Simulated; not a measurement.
InP under load (space group R3m), r2SCAN with spin-orbit coupling, rigid bands. Condition of this run: biaxial stress in (111) of -1 GPa (compression positive) (the target of the relaxation). Band gap 0.99 eV, N_c = 5.86e17 cm⁻³ and N_v = 1.19e19 cm⁻³ at 300 K, direction-averaged conductivity masses of 0.0857 mₑ (electrons) and 0.443 mₑ (holes). Take k_BT = 0.02585 eV.

Problem. What thermal injection velocity √(2k_BT/πm) limits a ballistic channel?

Solution. 1.84e7 cm/s for electrons and 8.08e6 cm/s for holes, a ratio of √(m_h/m_e) = 2.27, for dilute carriers and direction-averaged masses. Under this load holes are much lighter along [111] than in the (111) plane, so their actual limit depends on the channel's direction.

Problem. Find the intrinsic carrier density and the intrinsic Fermi level.

Solution. n_i = √(N_c N_v) exp(−E_g/2k_BT) = 2.64e18 × exp(−19.15) = 1.3e10 cm⁻³. The level lies (k_BT/2) ln(N_v/N_c) = 39 meV from mid-gap (positive towards the conduction band). Each 0.1 eV added to the gap lowers n_i by a factor of 6.9.

Rigid bands with the computed gap, which r2SCAN puts too low for InP, so the real n_i is far smaller; masses take one relaxation time for all states. Geometry: cell and atoms relaxed with PBEsol.
